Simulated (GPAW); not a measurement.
GPAW run on SnO (P4mm, 4 atoms in the cell): relaxation of the atoms.

Computed with PBEsol, GPAW PAW datasets PBEsol (made by gpaw-setup) (plane waves; GPAW).

The change in words: one atom moved by 0.15 angstrom; task: single point → relaxation; optimizer: none → LBFGS; fmax: none → 0.001 eV/Å. Reference geometry:
```yaml
crystal:
  lattice:
    - [3.78100, 0.00000, 0.00000]
    - [0.00000, 3.78100, 0.00000]
    - [0.00000, 0.00000, 4.81580]
  atoms:
    - { symbol: Sn, position: [0.50000, 0.00000, 0.76200] }
    - { symbol: Sn, position: [0.00000, 0.50000, 0.23800] }
    - { symbol: O, position: [0.50000, 0.50000, 0.00000] }
    - { symbol: O, position: [0.00000, 0.00000, 0.00000] }
```

Reference input (self-consistent single point, DFT PBEsol, plane waves, GPAW PAW datasets PBEsol (made by gpaw-setup)): mode = pw; ecut = 900 eV; xc = PBEsol; kpts = 3 3 3; mesh shift (steps) = 0 0 0; occupations.name = fermi-dirac; occupations.width = 0.02 eV; nbands = -4; convergence.density = 1e-05 e/electron; convergence.energy = 1e-05 eV/electron; convergence.bands = -2; symmetry.symmorphic = false. This run's input differs from it in these lines:

```diff
@@ -1,2 +1,3 @@
 from ase import Atoms
+from ase.optimize import LBFGS
 from ase.units import GPa
@@ -8,3 +9,3 @@
                     [0.000000, 0.000000, 4.815800]],
-              scaled_positions=[[0.500000, 0.000000, 0.762000],
+              scaled_positions=[[0.500000, 0.000000, 0.793147],
                                 [0.000000, 0.500000, 0.238000],
@@ -25,2 +26,8 @@
 
+opt = LBFGS(atoms, logfile='-')
+converged = opt.run(fmax=0.001, steps=40)
+print('Relaxation converged:', converged)
+print('Cell:', atoms.cell.cellpar().round(4))
+print(atoms.get_scaled_positions().round(5))
+
 energy = atoms.get_potential_energy()
```

The program printed (abridged):

```
     iter     time        total  log10-change:
                         energy   eigst   dens
iter:   1 --:--:--   -27.867724   +0.47
iter:   2 --:--:--   -26.975928   -0.60  -1.06
iter:   3 --:--:--   -25.041250   -0.53  -1.11
iter:   4 --:--:--   -24.989658   -1.25  -1.40
iter:   5 --:--:--   -24.955896   -1.45  -1.54
   [... 2 lines left out ...]
iter:   8 --:--:--   -24.938484   -2.82  -2.21
iter:   9 --:--:--   -24.937028   -2.88  -2.76
iter:  10 --:--:--   -24.936517   -3.41  -2.77
iter:  11 --:--:--   -24.936532   -3.93  -3.02
iter:  12 --:--:--   -24.936137c  -4.26  -3.09
iter:  13 --:--:--   -24.936138c  -5.09  -3.75
iter:  14 --:--:--   -24.936124c  -5.71  -3.79
iter:  15 --:--:--   -24.936126c  -6.35  -4.08
iter:  16 --:--:--   -24.936125c  -6.88  -4.05
iter:  17 --:--:--   -24.936124c  -7.32  -4.11
iter:  18 --:--:--   -24.936124c  -7.22  -4.18
iter:  19 --:--:--   -24.936123c  -7.08  -4.27
iter:  20 --:--:--   -24.936124c  -7.32  -4.51
iter:  21 --:--:--   -24.936124c  -7.87c -4.64
iter:  22 --:--:--   -24.936123c  -7.99c -4.79
iter:  23 --:--:--   -24.936123c  -8.89c -4.95
iter:  24 --:--:--   -24.936123c  -8.07c -5.00c
Converged after 24 iterations.

Dipole moment: (-0.000000, -0.000000, 0.759152) |e|*Ang

Energy contributions relative to reference atoms: (reference = -339939.740564)

Kinetic:        +44.458704
Potential:      -41.331266
External:        +0.000000
XC:             -28.195851
Entropy (-ST):   -0.000000
Local:           +0.132289
SIC:             +0.000000
--------------------------
   [... lines left out ...]
Free energy:    -24.936123
Fermi level: 7.27218
Gap: 1.273 eV
Direct gap: 1.999 eV
Free energy:    -25.039274
Fermi level: 7.27218
Gap: 1.294 eV
Direct gap: 2.013 eV
Free energy:    -25.146908
Fermi level: 7.33204
   [... lines left out ...]

Fermi level: 7.33204

Gap: 0.847 eV
Transition (v -> c):
  (s=0, k=0, n=19, [0.00, 0.00, 0.00]) -> (s=0, k=4, n=20, [0.33, 0.33, 0.00])
Direct/indirect transitions are different
Direct gap: 2.083 eV
Transition at: (s=0, k=0, n=19, [0.00, 0.00, 0.00])

Forces in eV/Ang:
  0 Sn    0.00000    0.00000   -0.00189
  1 Sn    0.00000    0.00000   -0.00041
  2 O     0.00000    0.00000    0.00120
  3 O     0.00000    0.00000    0.00120

LBFGS:   40 --:--:--      -25.148206        0.001894
Relaxation converged: False
Cell: [ 3.781   3.781   4.8158 90.     90.     90.    ]
[[0.5     0.      0.76638]
 [0.      0.5     0.24919]
 [0.5     0.5     0.00775]
 [0.      0.      0.00775]]
Energy (eV): -25.148206
Stress tensor:
    -0.001135     0.000000     0.000000
     0.000000    -0.001135     0.000000
     0.000000     0.000000     0.008630
Stress (GPa, Voigt): [-0.1818 -0.1818  1.3826  0.      0.      0.    ]
```

The relaxation stopped at its limit of 40 steps, with the largest force at 0.0019 eV/Å, still above the threshold of 0.001 eV/Å. The printed gaps are those on the 3 × 3 × 3 mesh. It misses the M point, where the conduction band minimum of litharge-type SnO lies, so the indirect gap comes out too large. GPAW prints stress with tension positive. 

The cell was held fixed and only the atoms moved, so some stress remains.

The starting cell has typed, rounded lattice constants, without a prior relaxation at this level. Its lattice was rescaled by up to half a per cent. For this run, on top of that: one atom moved by 0.15 angstrom.

Cost on one core of a shared machine: roughly 3 min.
